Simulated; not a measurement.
# A self-consistent single point of BaN2 (C2/c, 6 atoms in the cell) with the unnamed code

Method: PBEsol, PAW files made with PBE (plane waves; the unnamed code).

This input was run:

Unnamed-code input:
```yaml
crystal:
  lattice:
    - [3.58665500, -2.22648500, 0.00000000]
    - [3.58665500, 2.22648500, 0.00000000]
    - [-1.90632800, 0.00000000, 7.06026500]
  atoms:
    - { symbol: Ba, position_ang: [2.15690900, 1.31776741, 5.29519875] }
    - { symbol: Ba, position_ang: [3.11007300, -1.31776741, 1.76506625] }
    - { symbol: N, position_ang: [1.09092785, -0.65440847, 3.84925648] }
    - { symbol: N, position_ang: [4.17605415, 0.65440847, 3.21100852] }
    - { symbol: N, position_ang: [3.22289015, -0.65440847, 6.74114102] }
    - { symbol: N, position_ang: [2.04409185, 0.65440847, 0.31912398] }
kpoints:
  mp_grid: { grid: [6, 6, 3] }
hamiltonian:
  xc: pbesol
  pseudopotentials: { paw: { folder: ./paw }, kind: paw }
scf:
  occupations: { method: fermi_dirac, width: 0.1 }
output:
  forces: true
  eigenvalues: true
  stress: true
```

The program printed (abridged):

```
WARN basis.ecutwfc = 420 eV, the default
WARN dft: RAYON_NUM_THREADS=1 ignored (pool sized by the plan → 1); use --threads N
Pseudopotentials: kind: paw
Pseudopotential: Ba, paw, valence charge 10
Pseudopotential: N, paw, valence charge 5
Crystal: 6 atoms, lattice volume = 112.761 Å³
Basis set: ecut = 420 eV, 2203 PW (Γ), exchange–correlation on 60×60×100 points (8 copies of the dense FFT grid, shifted against one another)
Bands: 26, of which v1, the nominal top of the filled ones, is band 20 counted from 1 (19 counted from 0)
Symmetry: 4 space group operations
Space group: C2/c (ITA 15), of the structure as read, at distance tolerance 4.8e-5 Å
k-points: 34 of 108
PAW frozen core: Ba, regenerated for the run's functional, and the local potential with it
PAW frozen core: N, regenerated for the run's functional, and the local potential with it
Initial density: superposition of atomic densities (chi_scale 0.1, normalization cell, long waves kept (reshape's long-wave potential 0.00 eV rms))
Initial wavefunctions: pseudopotential atomic-orbital guess
Eigensolver: davidson
Functional: x = pbesol(κ = 0.804, μ = 0.12345679012345678), c = pbesol(β = 0.046)
SCF iter   1: F=—  HF=-13245.413530 eV  |F-HF|=—  |Δ(HF+E_count)|=         —  Δρ=6.80e-2  dr2=7.00e0  ethr=3.10e-3  ⟨swp⟩=8.0  Hψ=5201  notcnv=0
all-band conjugate gradients solve this SCF's bands
preconditioner: auto → Kerker (q_TF=auto, 2.295 Å⁻¹)
SCF iter   2: F=—  HF=-13243.917550 eV  |F-HF|=—  |Δ(HF+E_count)|=    1.50e0  Δρ=2.97e-2  dr2=1.57e0  ethr=3.10e-3  ⟨swp⟩=3.2  Hψ=1862  notcnv=0
SCF iter   3: F=—  HF=-13243.445430 eV  |F-HF|=—  |Δ(HF+E_count)|=   4.72e-1  Δρ=8.08e-3  dr2=1.30e-1  ethr=3.10e-3  ⟨swp⟩=3.3  Hψ=1581  notcnv=0
SCF iter   4: F=—  HF=-13243.412558 eV  |F-HF|=—  |Δ(HF+E_count)|=   3.29e-2  Δρ=2.28e-3  dr2=6.91e-3  ethr=3.25e-4  ⟨swp⟩=2.1  Hψ=1877  notcnv=0
SCF iter   5: F=—  HF=-13243.414334 eV  |F-HF|=—  |Δ(HF+E_count)|=   1.78e-3  Δρ=4.79e-4  dr2=3.73e-4  ethr=1.73e-5  ⟨swp⟩=3.0  Hψ=1753  notcnv=0
SCF iter   6: F=—  HF=-13243.414482 eV  |F-HF|=—  |Δ(HF+E_count)|=   1.48e-4  Δρ=1.12e-4  dr2=1.33e-5  ethr=9.31e-7  ⟨swp⟩=3.0  Hψ=1456  notcnv=0
SCF iter   7: F=—  HF=-13243.414499 eV  |F-HF|=—  |Δ(HF+E_count)|=   1.72e-5  Δρ=2.19e-5  dr2=5.19e-7  ethr=3.33e-8  ⟨swp⟩=2.1  Hψ=1237  notcnv=0
SCF iter   8: F=-13243.414499 eV  HF=-13243.414499 eV  |F-HF|=2.05e-8  |Δ(HF+E_count)|=   3.86e-7  Δρ=4.79e-6  dr2=2.87e-8  ethr=2.50e-10  ⟨swp⟩=7.7  Hψ=4617  notcnv=0
SCF 1 converged in 8 iterations: F = -13243.414499 eV  dr2 = 2.87e-8
SCF converged after 8 iterations
Free energy (F): -13243.414499 eV
Harris-Foulkes:  -13243.414499 eV  (|F-HF|=2.05e-8)
Internal energy: -13243.305139 eV  (E = F + TS)
E sigma→0 (E₀):  -13243.359819 eV
Entropy (-TS):   -0.109360 eV (-18.227 meV/atom)
Fermi energy:    9.144779 eV
--- Per-component energies (eV) ---
  E_band       = -111.299586
  E_kinetic    = 822.503401
  E_local      = -1520.158769  (includes V_loc(G=0)·N_el)
  E_nonlocal   = 333.647427
  E_hartree    = 484.182059
  E_xc         = -623.688530
  E_vxc        = -549.582923  (∫ρ·V_xc dr)
  E_paw        = -10712.553921  (= ΣΔE_a)
  E_vpaw       = -166.076218  (= ΣTr[D̂ρ^β])
  E_aug_tail   = 0.003434  (compensation charges beyond the density's cutoff)
  E_ewald      = -2027.655509
  E_core_change = 0.415270  (= ΣΔE_core)
  E_smearing   = -0.109360  (= −TS)
  E_closure    = 0.000000  (closes the sum)
  Σ components = -13243.414499   (vs F -13243.414499, Δ=0.00e0)
--- Forces (eV/Å), atoms counted from 1 ---
  atom   1  Ba     0.00000000    -0.21106881     0.00000000
  atom   2  Ba     0.00000000     0.21106881    -0.00000000
  atom   3  N     -0.06663587    -0.10635952    -0.07192977
  atom   4  N      0.06663587     0.10635952     0.07192977
  atom   5  N      0.06663587    -0.10635952     0.07192977
  atom   6  N     -0.06663587     0.10635952    -0.07192977
  max |Σ_I F_I| component: 2.78e-17 eV/Å
--- Stress (GPa, compression-positive) ---
       -3.067799       0.000000      -0.411453
        0.000000      -3.859886       0.000000
       -0.411453       0.000000      -3.357468
  P = ⅓ Tr σ = -3.4284 GPa (-34.284 kbar)
  The stress holds the Pulay correction. Without it, at fixed plane waves, as pw.x and ABINIT print it: P = -3.6424 GPa
--- Band table (eV; the first three rows and the last of 34) ---
  k-point 0: bands = ["-18.7096", "-18.5818", "-12.8655", "-12.6989", "-4.1987", "-3.7944", "-3.7890", "-3.7834", "-3.7096", "-3.6512", "-0.9616", "-0.9358", "2.0740", "2.3134", "2.4382", "2.4756", "2.9124", "3.2116", "8.4075", "8.4117", "8.7016", [...]
  k-point 1: bands = ["-18.6784", "-18.6145", "-12.8228", "-12.7395", "-4.0989", "-3.8964", "-3.7952", "-3.7945", "-3.6918", "-3.6603", "-0.9462", "-0.9339", "2.0859", "2.0863", "2.3192", "2.6571", "3.0392", "3.2664", "8.5383", "8.5936", "8.6837", [...]
  k-point 2: bands = ["-18.6836", "-18.5729", "-12.8512", "-12.7273", "-4.3312", "-4.0336", "-3.8544", "-3.7787", "-3.7550", "-3.7236", "-0.8847", "-0.8015", "2.0509", "2.1890", "2.3957", "2.8013", "2.9577", "3.3287", "8.2960", "8.7626", "8.9157", [...]
  k-point 33: bands = ["-18.5666", "-18.5433", "-12.8389", "-12.8017", "-4.4838", "-4.2747", "-4.2466", "-4.2287", "-3.9856", "-3.9292", "-0.7584", "-0.7516", "2.2716", "2.3554", "2.3784", "2.8453", "3.3089", "3.5016", "7.3635", "8.5464", "9.9800", [...]
```

The run converged in 8 iterations.

The starting cell comes from a database of computed structures (which also holds hypothetical and non-ambient phases and stackings), without a prior relaxation at this level. With a pressure of about -3 GPa the cell is away from its equilibrium volume at this level. The unnamed code's pressure includes its estimate of the finite-basis (Pulay) stress. The run gives no clean gap (levels at the Fermi energy touch, overlap or are partly filled at this smearing), which alone does not show that the compound is a metal.
